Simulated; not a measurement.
## A computed series for TiN: pressure series

Consider TiN in the rock salt structure (space group Fm-3m, No. 225; a = 4.204 Å).

Cell and atoms are relaxed at each pressure.

Method: PBEsol, no SOC.

Notes on the quantities. enthalpy: H = E + PV relative to the base's energy.

```json
[
 {"change": "base", "enthalpy": "–", "lattice parameter a": "4.204 Å"},
 {"change": "pressure −2 GPa", "enthalpy": "-0.12 eV/atom", "lattice parameter a": "4.213 Å"},
 {"change": "pressure −1 GPa", "enthalpy": "-0.06 eV/atom", "lattice parameter a": "4.209 Å"},
 {"change": "pressure 0.3 GPa", "enthalpy": "+0.02 eV/atom", "lattice parameter a": "4.203 Å"},
 {"change": "pressure 0.7 GPa", "enthalpy": "+0.04 eV/atom", "lattice parameter a": "4.201 Å"},
 {"change": "pressure 1.5 GPa", "enthalpy": "+0.09 eV/atom", "lattice parameter a": "?"},
 {"change": "pressure 3 GPa", "enthalpy": "+0.17 eV/atom", "lattice parameter a": "?"},
 {"change": "pressure 5 GPa", "enthalpy": "+0.29 eV/atom", "lattice parameter a": "?"},
 {"change": "pressure 7.5 GPa", "enthalpy": "+0.43 eV/atom", "lattice parameter a": "4.171 Å"},
 {"change": "pressure 10 GPa", "enthalpy": "+0.57 eV/atom", "lattice parameter a": "4.161 Å"}
]
```

### Question
Fill in the withheld entries from the trend.

### Answer

- pressure 1.5 GPa, lattice parameter a: 4.197 Å
- pressure 3 GPa, lattice parameter a: 4.190 Å
- pressure 5 GPa, lattice parameter a: 4.182 Å

Load acts through the strain it causes; cell and atoms are relaxed under it. Whether these cells are dynamically stable was not tested. Competing high-pressure phases were not computed. The base started in Pnma and relaxed to Fm-3m at this level. The final runs are not spin-polarised. An odd electron count without spin: TiN.
